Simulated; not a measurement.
What biaxial strain +2.50 %, plane normal [001], relaxed out of plane does to Ta

Start from Ta in the bcc (W type) structure (space group Im-3m, No. 229; a = 3.3205 Å; relaxed with 0.1 eV smearing). Axes: x, y, z lie along the cube axes.

One thing is altered: tensile biaxial strain of 2.50 % in the plane normal to [001], as in epitaxy on a mismatched substrate; the out-of-plane cell vector and the atoms relax.

All numbers come from PBE (PAW; 420 eV plane waves; no SOC). Settings: 28×28×28 k-points, 0.1 eV Fermi–Dirac smearing.

The volume per atom grows by 0.35 Å³, from 18.30 Å³ to 18.65 Å³ and the space group changes from Im-3m (No. 229) to I4/mmm (No. 139). The shortest interatomic distance goes up by 0.020 Å (2.876 Å → 2.896 Å) and the energy grows by 15 meV/atom. The pressure (mean of the normal stresses, compression positive) goes from zero to -3.3 GPa and the band gap remains zero. The out-of-plane strain is -3.02 % and the ratio −ε⊥/ε∥ comes out as 1.21. The mean in-plane stress (compression positive) is -4.9 GPa.

Cost of the whole job for the changed cell (relaxation, final SCF and bands): around 70 core-seconds (rough).

Whether these cells are dynamically stable was not tested. The final runs are not spin-polarised.
